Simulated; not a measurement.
(MgTe)7/(CdTe)7 zinc blende (110) superlattice on MgTe (MgTe held in this type, which need not be the stable form), space group Pmm2.

```xyz
28
Lattice="4.6033 0.0000 0.0000 0.0000 6.5100 0.0000 0.0000 0.0000 32.7188" Properties=species:S:1:pos:R:3 pbc="T T T"
Mg     0.0000    -0.0086     0.0140
Te     2.3016     1.6019     0.0277
Mg     2.3016     3.2456     2.3142
Te     0.0000     4.8682     2.3102
Mg     0.0000    -0.0126     4.6113
Te     2.3016     1.6133     4.6122
Mg     2.3016     3.2425     6.9119
Te     0.0000     4.8691     6.9119
Mg     0.0000    -0.0126     9.2125
Te     2.3016     1.6133     9.2115
Mg     2.3016     3.2456    11.5096
Te     0.0000     4.8682    11.5136
Mg     0.0000    -0.0086    13.8098
Te     2.3016     1.6019    13.7961
Cd     2.3016     3.2425    16.1426
Te     0.0000     4.9217    16.1375
Cd     0.0000    -0.0090    18.5203
Te     2.3016     1.6619    18.5223
Cd     2.3016     3.2493    20.8961
Te     0.0000     4.9182    20.8967
Cd     0.0000    -0.0052    23.2713
Te     2.3016     1.6637    23.2713
Cd     2.3016     3.2493    25.6464
Te     0.0000     4.9182    25.6459
Cd     0.0000    -0.0090    28.0223
Te     2.3016     1.6619    28.0203
Cd     2.3016     3.2425    30.4000
Te     0.0000     4.9217    30.4050
```

Level of theory: PBE (plane waves to 420 eV, PAW). No spin–orbit coupling; with elements this heavy it can move edges by tenths of an eV. Its k-point mesh 5×4×1, Fermi–Dirac width 0.01 eV.

Task: List the levels next to the gap at Γ of this cell's own (folded) zone, from the top of the valence band (the table ends after a fixed count of bands, which can cut a degenerate set).

Result: 
| band | E − E_v (eV) |
|---|---|
| v4 | -0.314 |
| v3 | -0.133 |
| v2 | -0.130 |
| v1 | 0.000 |
| c1 | 0.977 |
| c2 | 1.783 |
| c3 | 2.065 |
| c4 | 2.335 |
